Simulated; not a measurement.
For CsCl-type AlIr (cell taken from a computed entry), PBE-D3(BJ) (PAW) gives:

```
Quantity                    Value
-------------------  ------------
lattice parameter a       2.985 Å
cohesive energy      6.89 eV/atom
```

Problem. What does r²SCAN (plane waves, PAW) give for the same quantities?

Solution. 
- lattice constant a: 2.993 Å (rises by 0.3 %)
- cohesive energy: 6.40 eV/atom (drops by 0.49 eV/atom)

Changes are worked out from the printed values.

Unless a cell is named, each level is at its own relaxed cell (PBE-D3(BJ) 13.30, r²SCAN 13.40 Å³/atom).

Levels without +SOC leave out spin–orbit coupling, which shifts energies and cells of such heavy elements.

Caveats: the relaxation could not lower the start's symmetry, so the cell can be a saddle point above a distorted one (PBE-D3(BJ), r²SCAN). The program's density-functional and Hartree–Fock values are scalar-relativistic unless marked +SOC, with PAW data made under PBE.
